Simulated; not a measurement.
Consider the energy of one form of TaS2 over another. The value is E(A) − E(B), in meV per atom.

A: TaS2 (P6₃/mmc), 6 atoms in the cell; this is a structure built by hand that this text hasn't matched to a measured one; metallic (partly filled levels) with PBE, k-point mesh 12×12×4 on the run's own vectors.
```
CELL_PARAMETERS angstrom
      3.30137     0.00000     0.00000
     -1.65068     2.85907     0.00000
      0.00000     0.00000    12.03919
ATOMIC_POSITIONS crystal
  Ta 0.33333 0.66667 0.25000
  S  0.66667 0.33333 0.38013
  S  0.66667 0.33333 0.11987
  Ta 0.66667 0.33333 0.75000
  S  0.33333 0.66667 0.88013
  S  0.33333 0.66667 0.61987
```

B: TaS2 (P6₃/mmc), 6 atoms in the cell; metallic (partly filled levels) with PBE, k-point mesh 12×12×4 on the run's own vectors.
```xyz
6
Lattice="3.3006 0.0000 0.0000 -1.6503 2.8584 0.0000 0.0000 0.0000 11.7393" Properties=species:S:1:pos:R:3 pbc="T T T"
Ta     0.0000     0.0000     2.9348
S      0.0000     1.9056     4.5009
S      0.0000     1.9056     1.3687
Ta     0.0000     0.0000     8.8045
S      1.6503     0.9528    10.3706
S      1.6503     0.9528     7.2384
```

Plane-wave PAW calculations with the program, its default PAW set, cutoff 420 eV. The structures are at rest with PBE+D3(BJ); other levels are single points on them. Neutral cells; Fermi-Dirac smearing of at most 0.05 eV in the solids, energies taken to zero width. The lattices are those relaxed with PBE+D3(BJ), so at other levels the solids can be strained, which adds to the spread. A dispersion term (D3(BJ), or D4 for r2SCAN) was computed beside these levels and is taken off wherever the name lacks it. Space groups of crystals are read within 0.01 Å. Static lattices, no vibrational contributions. The structures are the rest points that the relaxations reached, not proven lowest. The runs are scalar-relativistic, without spin-orbit coupling.

Question: What value does PBE+D3(BJ) give?

Answer: 8 meV/atom for A less B, so TaS2 (P6₃/mmc) (B) lies lower.

Question: What do the other levels give, and how wide is the spread?

Answer: 
```
Level  value (meV/atom)  less PBE+D3(BJ)
-----  ----------------  ---------------
PBE                  -4              -12
```

The levels shown span 12 meV/atom, from PBE (-4) to PBE+D3(BJ) (8).
